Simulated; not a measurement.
Starting structure for Ti on the 1x1 (10-10) surface of wurtzite GaN (cut with top plane Ga + N), one in a 2x1 cell, started at the site 'hollow Ga-Ga-N-N'.

Host crystal: wurtzite GaN, with a band gap (PBE, scalar-relativistic without spin-orbit coupling).

```yaml
crystal:
  lattice:
    - [6.43695, 0.00000, 0.00000]
    - [0.00000, 5.24310, 0.00000]
    - [0.00000, 0.00000, 28.50000]
  atoms:
    - { symbol: Ga, position: [0.25000, 0.02811, 0.34683] }
    - { symbol: Ga, position: [0.75000, 0.02811, 0.34683] }
    - { symbol: N, position: [0.25000, 0.37330, 0.33765] }
    - { symbol: N, position: [0.75000, 0.37330, 0.33765] }
    - { symbol: Ga, position: [0.00000, 0.49269, 0.36591] }
    - { symbol: Ga, position: [0.50000, 0.49269, 0.36591] }
    - { symbol: N, position: [0.00000, 0.86834, 0.36879] }
    - { symbol: N, position: [0.50000, 0.86834, 0.36879] }
    - { symbol: Ga, position: [0.00000, 0.00004, 0.43656] }
    - { symbol: Ga, position: [0.50000, 0.00004, 0.43656] }
    - { symbol: N, position: [0.00000, 0.37432, 0.43473] }
    - { symbol: N, position: [0.50000, 0.37432, 0.43473] }
    - { symbol: Ga, position: [0.25000, 0.49484, 0.46645] }
    - { symbol: Ga, position: [0.75000, 0.49484, 0.46645] }
    - { symbol: N, position: [0.25000, 0.87236, 0.46737] }
    - { symbol: N, position: [0.75000, 0.87236, 0.46737] }
    - { symbol: Ga, position: [0.25000, 0.99484, 0.53355] }
    - { symbol: Ga, position: [0.75000, 0.99484, 0.53355] }
    - { symbol: N, position: [0.25000, 0.37236, 0.53263] }
    - { symbol: N, position: [0.75000, 0.37236, 0.53263] }
    - { symbol: Ga, position: [0.00000, 0.50004, 0.56344] }
    - { symbol: Ga, position: [0.50000, 0.50004, 0.56344] }
    - { symbol: N, position: [0.00000, 0.87432, 0.56527] }
    - { symbol: N, position: [0.50000, 0.87432, 0.56527] }
    - { symbol: Ga, position: [0.00000, 0.99269, 0.63409] }
    - { symbol: Ga, position: [0.50000, 0.99269, 0.63409] }
    - { symbol: N, position: [0.00000, 0.36834, 0.63121] }
    - { symbol: N, position: [0.50000, 0.36834, 0.63121] }
    - { symbol: Ga, position: [0.25000, 0.52811, 0.65317] }
    - { symbol: Ga, position: [0.75000, 0.52811, 0.65317] }
    - { symbol: N, position: [0.25000, 0.87330, 0.66235] }
    - { symbol: N, position: [0.75000, 0.87330, 0.66235] }
    - { symbol: Ti, position: [0.02650, 0.68051, 0.73674] }
```

All values below come from PBE (plane waves to 420 eV, PAW).

Slab: 33 atoms, 9.3 Å thick at the start under the adsorbate (thin: gaps and levels are the slab's own); k 3x4x1, smearing 0.01 eV, dipole-corrected; 16 atoms held, the rest relaxed; no symmetry held; spin-polarised, no spin-orbit, no U, no dispersion correction. Held atoms (counted from 1): 1, 2, 3, 4, 5, 6, 7, 8, 9, 10, 11, 12, 13, 14, 15, 16.

Q: Which atoms move most when this structure relaxes, how far, and what energy is gained?

A: the energy falls by 2.88 eV. The run ends with a moment of 0.2 μB a cell, a value that depends on the mesh. At the end it is bonded to 3 Ga + 2 N. In PBE it is, or lies within 0.03 eV of, the lowest of the starts that converged. Moves over a fifth of the largest (Å, atoms counted from 1):

| atom | Δx | Δy | Δz |
|---|---|---|---|
| Ti33 | -0.17 | 0.66 | -0.92 |
| Ga29 | -0.05 | -0.42 | 0.50 |
| Ga30 | 0.05 | -0.42 | 0.50 |
| Ga25 | 0.00 | 0.14 | -0.32 |

Path of the relaxation:

```
step  E − E_final (eV)
----  ----------------
1                2.877
3                1.947
4                1.326
6                0.286
8                0.069
10               0.017
11               0.009
13               0.000
```
